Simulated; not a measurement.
Consider Bi2Te2Se (space group R-3m, No. 166; a = 4.304 Å, c = 30.843 Å (hexagonal axes); a cell from a computed database, its experimental status unchecked).

Levels (PAW): r2SCAN+rVV10 (500 eV, no SOC); HSE06 (420 eV, no spin-orbit coupling).

Its gap is 0.51 eV with r2SCAN+rVV10 and 0.68 eV with HSE06.

It is then changed as follows: a hydrostatic pressure of 0.7 GPa.

With r2SCAN+rVV10 the gap becomes 0.43 eV.

**Question.** If the HSE06 correction stayed the same, what would the HSE06 gap be, and what does the HSE06 run give?

**Answer.** A rigid correction of +0.17 eV gives 0.60 eV. The HSE06 run gives 0.58 eV, so the two effects roughly add.

Single points use the geometry relaxed with r2SCAN+rVV10. Spin-orbit coupling, left out here, inverts the band edges at Γ in this topological insulator, so these gaps and their change with pressure are those of the uninverted scalar-relativistic bands, not of the real material. Load acts through the strain it causes; cell and atoms are relaxed under it. Whether these cells are dynamically stable was not tested.
